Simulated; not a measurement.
A structure of (Al,Ga)N alloy cell Al3Ga5N8 (zinc blende start) off equilibrium:

```xyz
32
Lattice="-4.4916 4.4915 4.4915 4.4916 -4.4916 4.4917 4.4916 4.4917 -4.4916" Properties=species:S:1:pos:R:3 pbc="T T T"
Al     4.4945     2.2417    -2.2529
Ga     4.4718    -0.0051    -0.0064
Ga     4.4961    -2.2260     2.2409
Ga     2.2525     4.4727    -2.2362
Ga     0.0093    -0.0089     0.0205
Al     2.2423     2.2420    -0.0034
Al     2.2494     0.0034     2.2494
Ga     4.4750     2.2408     2.2626
Ga     2.2412    -2.2262     4.4825
Al     0.0031     4.5058    -0.0040
Ga     0.0086     2.2401     2.2407
Ga     2.2270     4.4944     2.2285
Ga     0.0054    -0.0047     4.4839
Al     2.2603     2.2372     4.4880
Ga    -2.2384     4.5004     2.2496
Al    -2.2533     2.2420     4.5064
N      1.1172    -1.1193     3.3001
N      5.6135     1.1197     1.1263
N      1.1184     3.3720    -1.0603
N     -1.1517     1.1552     3.3983
N      1.1845     1.1207     1.1260
N      3.3424     3.3409     1.0946
N      3.3405     1.0852     3.3960
N     -3.3380     3.3413     3.3923
N     -1.0860     3.4033     1.0958
N      1.0869     5.6429     1.0945
N      1.1537     3.3399     3.4008
N      3.3742    -3.3771     3.3656
N      1.1482     1.1510     5.5865
N      3.3696     3.3085    -3.3661
N      3.3734     1.1848    -1.1274
N      3.3083    -1.1199     1.1260
```

These are PBE (plane waves to 420 eV, PAW) values and carry that method's errors. No spin–orbit coupling. Its k-point mesh 3×3×3, Fermi–Dirac width 0.01 eV.

Q: What forces act on the atoms (eV/Å, in the order given), and what is the pressure?

A: 
```csv
atom,Fx,Fy,Fz
Al1,-0.018,0.025,-0.077
Ga2,0.087,0.056,0.057
Ga3,-0.046,-0.085,0.060
Ga4,-0.059,0.079,0.028
Ga5,0.030,-0.032,-0.087
Al6,0.026,0.021,0.000
Al7,-0.018,-0.018,-0.016
Ga8,0.047,-0.078,-0.041
Ga9,0.051,-0.095,-0.022
Al10,-0.014,0.039,0.017
Ga11,0.033,0.054,0.063
Ga12,0.057,-0.015,0.052
Ga13,-0.059,0.052,-0.042
Al14,0.024,-0.072,0.020
Ga15,0.039,0.037,-0.040
Al16,-0.067,0.032,0.013
N17,0.001,0.000,-0.059
N18,0.021,0.006,-0.018
N19,0.004,-0.029,0.074
N20,-0.014,0.011,-0.023
N21,0.057,-0.002,-0.011
N22,0.010,-0.011,-0.015
N23,-0.084,-0.040,0.054
N24,0.027,-0.002,-0.005
N25,-0.012,-0.026,-0.004
N26,-0.026,0.038,-0.041
N27,-0.011,0.006,0.021
N28,0.010,0.000,0.011
N29,0.002,0.015,-0.008
N30,-0.016,-0.036,0.008
N31,-0.013,0.081,0.042
N32,-0.072,-0.011,-0.014
```

Pressure: 0.17 GPa.
